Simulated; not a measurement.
Consider Ir in the fcc (Cu type) structure (space group Fm-3m, No. 225; a = 3.871 Å). Axes: x, y, z lie along the cube axes.

Now apply this change: tensor shear ε_yz = +0.39 % (engineering shear γ = 0.0078), atoms relaxed at fixed cell.

Levels (PAW): PBE (420 eV, without spin-orbit coupling); PBE+SOC (420 eV, spin-orbit coupling included).

The geometry is relaxed with PBE.

```
Quantity        Value
------------  -------
PBE pressure  0.0 GPa
```

With PBE+SOC at the same geometry, the pressure goes from zero to 0.7 GPa.

Single points use the geometry relaxed with PBE. Differences between runs with and without spin-orbit coupling are approximate. The cells carry an imposed strain or load. Whether these cells are dynamically stable was not tested. The runs without spin-orbit coupling are not spin-polarised.
